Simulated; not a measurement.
Start of a relaxation of zinc blende BAs, (110) cell, strained to BP (held in plane at the lattice of BP):

```xyz
4
Lattice="3.2162 0.0000 0.0000 0.0000 4.5485 0.0000 0.0000 0.0000 3.5286" Properties=species:S:1:pos:R:3 pbc="T T T"
B      0.0000     0.0000     0.0000
As     1.6081     1.1371     0.0000
B      1.6081     2.2742     1.7643
As     0.0000     3.4114     1.7643
```

Level of theory: PBE (plane waves to 420 eV, PAW). Scalar-relativistic, without spin–orbit coupling. Its k-point mesh 10×7×9, Fermi–Dirac width 0.01 eV.

Held fixed: cell quantities a, b, angles; free forces relaxed under 0.01 eV/Å.

**Question.** What does it relax into, and how much energy is released?

**Answer.** The energy falls by 0.061 eV, and the end has space group Imm2, which the start had and the run cannot lower.

```xyz
4
Lattice="3.2162 0.0000 0.0000 0.0000 4.5485 0.0000 0.0000 0.0000 3.4738" Properties=species:S:1:pos:R:3 pbc="T T T"
B      0.0000    -0.0222     0.0000
As     1.6081     1.1593     0.0000
B      1.6081     2.2520     1.7369
As     0.0000     3.4336     1.7369
```
